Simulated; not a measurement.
Method: PBE (plane waves to 420 eV, PAW).

Electrostatic potential energy of an electron, averaged over planes parallel to the surface, in eV from the highest filled level, for the (115) surface of silicon (in the relaxation 2 C–Si bonds formed), 2 pairs of surface atoms bonded, C on one of 6 surface atoms, Cl on every dangling bond (bottom of the slab: built like the top, H on every dangling bond, free):

```
z (Å)  V (eV)
-----  ------
3.85     4.96
4.15     4.96
4.44     4.96
4.74     4.96
5.04     4.96
5.33     4.96
5.63     4.96
5.93     4.96
6.22     4.96
6.52     4.96
6.81     4.95
7.11     4.93
7.41     4.89
7.70     4.77
8.00     4.44
8.30     3.92
8.59     3.74
8.89     2.71
9.19     0.58
9.48    -0.74
9.78    -1.89
10.07   -3.21
10.37   -4.06
10.67   -4.48
10.96   -4.75
11.26   -4.92
11.56   -4.72
11.85   -4.46
12.15   -4.28
12.44   -4.33
12.74   -4.26
13.04   -4.18
13.33   -4.36
13.63   -4.41
13.93   -4.22
14.22   -4.17
14.52   -4.35
14.81   -4.34
15.11   -4.22
15.41   -4.31
15.70   -4.43
16.00   -4.34
16.30   -4.32
16.59   -4.41
16.89   -4.30
17.19   -3.98
17.48   -4.02
17.78   -4.36
18.07   -4.45
18.37   -4.27
18.67   -4.26
18.96   -4.33
19.26   -4.54
19.56   -5.05
19.85   -5.45
20.15   -5.39
20.44   -4.28
20.74   -3.15
21.04   -2.91
21.33   -3.08
21.63   -2.60
21.93   -1.56
22.22   -0.67
22.52   -0.12
22.81    0.02
23.11    0.08
23.41    0.95
23.70    2.34
24.00    3.73
24.30    5.08
24.59    5.75
24.89    5.97
25.19    6.05
25.48    6.07
25.78    6.08
26.07    6.09
26.37    6.09
26.67    6.09
26.96    6.09
27.26    6.09
27.56    6.09
27.85    6.09
```

Slab: 60 atoms, 15.8 Å thick at the start with caps and adatoms; k 4x3x1, smearing 0.025 eV, dipole-corrected; 8 atoms held, the rest relaxed; no symmetry held; no spin, no spin-orbit, no U. In PBE it lies 0.28 eV a 1x1 cell over the lowest computed structure of the same composition (2 pairs of surface atoms bonded, C on one of 6 atoms under the surface, Cl on every dangling bond).

Task: The surface cell has an area of 77.74 Å². What dipole along the normal does the step between the two vacuum levels imply?

Result: the top vacuum level lies 1.13 eV above the bottom one; p = −ε₀ A ΔV (ε₀ = 0.005526 e/(V·Å)) gives -0.48 e·Å a cell.
